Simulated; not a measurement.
Take TiAl (space group P4/mmm, No. 123; a = 2.813 Å, c = 4.062 Å; relaxed with 0.1 eV smearing) as the base. Axes: x, y, z lie along a, b, c of the conventional cell.

Level of theory: r2SCAN, no spin-orbit coupling, earlier PAW set.

For the base:

| Item | Value |
|---|---|
| Pressure | 0.0 GPa |
| Shortest interatomic distance | 2.813 Å |

Modification: uniaxial strain ε_zz = +5.83 %, all other strain components held at zero; the atoms relax in the strained cell.

### Question
What does the calculation give for the energy relative to the base after the change?

### Answer
The energy grows by 30 meV/atom.

### Question
Predict the new pressure.

### Answer
The pressure (mean of the normal stresses, compression positive) goes from zero to -6.1 GPa.

No phonon test of stability was made. The final runs are not spin-polarised.
